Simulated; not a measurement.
A relaxed cell of amorphous titania (Ti24O48) (3.35 g/cm³) is scaled in volume and its atoms relax again. All values below come from PBE, scalar-relativistic without spin-orbit coupling (plane waves to 420 eV, PAW). Sampling: the zone centre alone; Fermi-Dirac width 0.02 eV; no spin polarisation.

It comes from a melt-quench run on a machine-learned potential (CHGNet), relaxed afterwards by DFT. O atoms were pushed apart under 1.9 Å during the dynamics, to hinder bonds among them. The hot cell started wider than the set density and was brought back towards it in steps. It is the lowest in DFT energy of 2 quenches. It is a model cell: composition and starting density were chosen by hand, and all elements were melted together. No dispersion term was used. A short ab initio anneal came between quench and relaxation. Its density started from a set value of 3.35 and ended at 3.35 g/cm³. The simulated quench (nominally 240 K/ps over its main leg) is rapid and tends to freeze in more defects than a deposited or slowly cooled glass has. One small periodic cell is one sample of the glass; other quenches scatter about these values. The volume was held where the preparation left it and the shape relaxed, at a PBE pressure of 1.6 GPa. Stress components on the final sampling reach 1.7 GPa.

Neighbours within Ti-Ti 3.12 Å, Ti-O 2.60 Å, O-O 1.58 Å count as bonded. Two cations that share two anions don't count as bonded, nor two that share one unless they lie closer than Ti-Ti 3.04 Å.

Unscaled, the mean coordination (metal atoms count anions alone where O, N, F or Cl are present) is Ti 5.33, O 2.67.

**Question.** The volume is changed by -3 % and, separately, by +6 %, each time from the unscaled cell. Give density, energy change, pressure and coordination after each scaling.

**Answer.** 
| volume change | density (g/cm3) | energy change (meV/atom) | pressure (GPa) | coordination Ti | coordination O |
|---|---|---|---|---|---|
| -3 % | 3.45 | +4 | 2.9 | 5.42 | 2.71 |
| +6 % | 3.16 | -1 | -0.7 | 5.17 | 2.58 |
